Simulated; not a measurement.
CsPbCl3 under load (space group P4/mmm), PBEsol with spin-orbit coupling, rigid bands. Condition of this run: uniaxial stress zz = 2 GPa (compression positive) (the target of the relaxation). Band gap 0.49 eV, N_c = 1.25e18 cm⁻³ and N_v = 9.98e17 cm⁻³ at 300 K, conductivity masses along z (a = (5.64, 0.00, 0.00) Å; b = (0.00, 5.64, 0.00) Å; c = (0.00, 0.00, 5.45) Å) of 0.150 mₑ (electrons) and 0.111 mₑ (holes). Take k_BT = 0.02585 eV.

Task: What thermal injection velocity √(2k_BT/πm) limits a ballistic channel along the direction named?

Result: 1.39e7 cm/s for electrons and 1.61e7 cm/s for holes, a ratio of √(m_h/m_e) = 0.860, for dilute carriers.

Task: What built-in voltage has an abrupt junction with N_A = 1e16 and N_D = 1e17 cm⁻³, all dopants ionised?

Result: V_bi = E_g/e − (k_BT/e) ln(N_c N_v/(N_A N_D)) = 0.49 − 0.02585 × 7.13 = 0.31 V, for the computed gap.

Task: Find the intrinsic carrier density and the intrinsic Fermi level.

Result: n_i = √(N_c N_v) exp(−E_g/2k_BT) = 1.12e18 × exp(−9.48) = 8.6e13 cm⁻³. The level lies (k_BT/2) ln(N_v/N_c) = -3 meV from mid-gap (positive towards the conduction band). Each 0.1 eV added to the gap lowers n_i by a factor of 6.9.

Rigid bands with the computed gap; masses take one relaxation time for all states. The five-atom cell holds the perovskite untilted, and PBEsol with spin-orbit coupling puts the gap of CsPbCl3 far below the measured one, so the real material has a far lower n_i and a higher V_bi.
